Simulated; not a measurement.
Structure of liquid or glassy (it is in mid-quench) indium oxide (In₂₈O₄₂) (periodic cell): The frame is taken from the quench, at a set temperature of 1080 K (mean kinetic temperature of the ramp that ends there 1355 K), run with the CHGNet potential and a short-range wall. O atoms were pushed apart under 1.9 Å during the dynamics, to hinder bonds among them. The volume is set by the preparation, not predicted. It is a model cell: composition and starting density were chosen by hand, and all elements were melted together. Levels lie close to the Fermi energy in this frame, and no moments were tried. The stretch lasted under a few ps.

```xyz
70
Lattice="10.1365 0.0000 0.0000 0.0000 10.1365 0.0000 0.0000 0.0000 10.1365" Properties=species:S:1:pos:R:3 pbc="T T T"
In     9.8555     2.5810     0.7029
In     5.7864     3.0624     1.2880
In     0.8283     4.1470     3.9241
In     8.9003     5.4348     1.7080
In     6.0448     6.2555     7.1199
In     3.2235     2.1237     4.5082
In     9.2222     5.6862     8.3385
In     3.3276     5.8712     4.8336
In     3.1304     0.9968     0.6857
In     8.2365     2.6031     7.6807
In     6.2066     6.5780     3.7610
In     3.6101     9.5382     7.3555
In     1.0794     7.8285     6.0607
In     2.7127     6.6091     8.5761
In     5.5539     6.6131     0.1990
In     9.0974     9.1067     0.8874
In     2.8044     3.9774     1.0815
In     8.1221     8.8261     7.2905
In     7.3238     4.2077     4.9683
In     5.0984     3.2489     7.9975
In     6.2499     0.7260     5.4627
In     6.1210    10.1295     9.4383
In     8.5357     8.4399     3.8791
In     9.8953     1.2381     5.5305
In     1.7209     3.2973     7.9668
In     4.7108     9.6601     2.8158
In     1.8973     7.7574     1.5588
In     7.6719     1.5011     2.8095
O      8.1291     3.5249     1.8247
O      3.0414     4.3997     3.3855
O      8.5081     2.3927     4.3940
O      4.5562     3.6072     9.9698
O      8.0871     0.6018     6.7388
O      4.7219     5.8115     8.4849
O      7.7183     4.8308     7.0017
O      1.2622     5.2317     8.5222
O      5.4229     5.1921     5.2371
O      5.2638     8.6162     0.6866
O      4.0775     7.6278     3.7047
O      9.2663     7.0034     0.0908
O      9.5101     0.6540     1.7653
O      7.1022     9.8982     3.8848
O      5.9948     0.9342     1.5952
O      7.8616     7.2865     2.0353
O      2.9033     6.9594     6.6353
O      5.6220     9.2467     7.3783
O      3.2305     3.4715     6.6220
O      6.9654     7.2011     8.6291
O      6.0414     2.6198     6.0779
O      0.2282     2.2446     7.1594
O      8.1634    10.0430     9.3947
O      4.1693     0.5629     9.0775
O      3.2096     6.2384     0.6266
O      1.9504    10.0701     6.4169
O      0.0514     8.3083     2.7146
O      6.1467     5.1753     2.1824
O      9.6586     7.4495     7.2512
O      4.4499     0.4800     4.6907
O      6.8944     7.6949     5.7585
O      6.6558     2.1853     8.8478
O      0.5144     4.1932     1.5603
O      9.8695     9.2473     5.2205
O      2.7499     9.6092     2.2351
O      9.1177     3.6708     9.1390
O      8.7598     5.4252     3.8666
O      1.2310     6.0512     4.7677
O      1.7165     2.5748     0.0363
O      3.9393     2.2401     2.3089
O      1.2322     2.1022     3.9905
O      2.0125     8.4982     9.3104
```

Computed with PBE, scalar-relativistic without spin-orbit coupling (plane waves to 420 eV, PAW). Sampling: the zone centre alone; Fermi-Dirac width 0.1 eV; no spin polarisation. One k-point is coarse where levels lie close to the Fermi energy, as here: forces can move by some tenths of an eV/Å on a denser mesh.

Q: What static pressure (without the ions' kinetic part) does the frame have on this sampling and cutoff?

A: 1.84 GPa

Q: Which atoms bear the largest forces, and how large is the r.m.s. force component?

A: In16 (4.01 eV/Å along [-0.17, -0.89, -0.43]), In21 (3.69 eV/Å along [0.42, -0.32, 0.85]), O61 (3.64 eV/Å along [0.46, 0.61, 0.64]), O41 (3.59 eV/Å along [-0.08, 0.97, 0.23]), In17 (3.54 eV/Å along [0.05, 0.83, 0.55]), In24 (3.23 eV/Å along [0.43, -0.72, -0.55]), O29 (3.23 eV/Å along [-0.47, -0.84, -0.27]), O55 (3.20 eV/Å along [0.68, -0.19, -0.71]). The r.m.s. component is 1.12 eV/Å.
